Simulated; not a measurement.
WS2: tensor shear ε_xz = +0.67 %

The reference is WS2 (space group P6_3/mmc, No. 194; a = 3.1147 Å, c = 11.7724 Å; layered, stacked along the Cartesian z axis). Axes: x lies along a and z along c of the hexagonal cell.

Modification: a pure shear with ε_xz = ε_zx = 0.0067, atoms relaxed at fixed cell.

Level of theory: PBEsol-D3(BJ), PAW, cutoff 420 eV, no SOC. Settings: 12×12×3 k-points, 0.05 eV Fermi–Dirac smearing.

```csv
quantity,base,changed,shift
volume per atom,16.48 Å³,16.48 Å³,0.00 Å³
space group,P6_3/mmc (No. 194),C2/c (No. 15),–
energy relative to the base (free energy F),0 meV/atom,+0.3 meV/atom,+0.3 meV/atom
band gap,0.65 eV,0.66 eV,not resolved (see below)
gap character,–,"indirect, Γ → k = (0.167, 0.167, 0) in the run's primitive reciprocal basis",–
smallest direct gap,1.92 eV,1.92 eV,0.00 eV
electron mass,"0.39 mₑ along c, 0.46 mₑ across (off the special points)","0.38 mₑ along z, 0.48 mₑ across (off the special points)",–
hole mass,"0.96 mₑ along c, 0.46 mₑ across (at Γ)","0.96 mₑ along z, 0.46 mₑ across (at Γ)",–
"valence-band top at Γ (three highest levels, from the VBM)","0.00, -1.26, -1.60 eV","0.00, -1.26, -1.60 eV",–
"stress (xx, yy, zz, yz, xz, xy; compression positive)",–,"(0.01, 0.02, 0.04, 0.00, -0.46, 0.00) GPa",–
```

Final structure:

```
WS2
1.0
    3.11474     0.00000     0.02087
   -1.55737     2.69745    -0.01043
    0.07887     0.00000    11.77237
W S
2 4
Direct
  0.66714   0.33428   0.25000
  0.33286   0.66572   0.75000
  0.65997   0.33241   0.88354
  0.32756   0.66759   0.38354
  0.34003   0.66759   0.11646
  0.67244   0.33241   0.61646
```

Cost of the whole job for the changed cell (relaxation, final SCF and bands): around 80 core-seconds (rough).

With W present, leaving out spin-orbit coupling can change the band edges. The changed cell carries an imposed strain. The conduction-band minimum was found on the band path for the base, at k = (0.185, 0.185, 0), but only on the coarser 12×12×3 mesh for the changed cell, so the small differences in band gap and electron mass can come from this sampling and aren't a measured effect of the shear. Effective masses come from finite differences of ±0.01 Å⁻¹. Stability against distortions was not tested. Labels are those of the standard path for the cell's own space group.
